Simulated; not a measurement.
Consider a (11-20) superlattice of 7 layers of GaP and 7 of ZnS (both in the wurtzite type), in-plane lattice that of GaP; the cell holds Ga14P14Zn14S14 (GaP and ZnS held in this type, which need not be the stable form). Offsets are the edge of ZnS less that of GaP.

Levels used, each named beside its values: PBE (plane waves to 420 eV, PAW); HSE06 (plane waves to 420 eV, PAW). Geometries and values that name no level are of the first. No spin–orbit coupling; PBE gaps are too small against experiment. Its k-point mesh 4×4×1, Fermi–Dirac width 0.01 eV. HSE06 ran on meshes of its own (3×3×5); its edges and gaps are taken over the mesh and over extra points off it, mostly where PBE has its edges.

Question: Predict its period, gap and band alignment.

Answer: 
- period: 26.96 Å
- in-plane lattice vector: 6.722 Å
- strain of bulk ZnS held on this lattice, in plane and along the normal: +0.94 and +1.43 %, then -0.85 %
- PBE gap of the superlattice over the mesh and listed points off it: 1.41 eV
- valence offset, ZnS less GaP (PBE): -0.86 eV
- valence offset, ZnS less GaP (HSE06 edges on the PBE line-up): -1.16 eV
- conduction offset, ZnS less GaP (HSE06 edges on the PBE line-up): -0.10 eV
- alignment (HSE06 edges on the PBE line-up): type II (staggered)
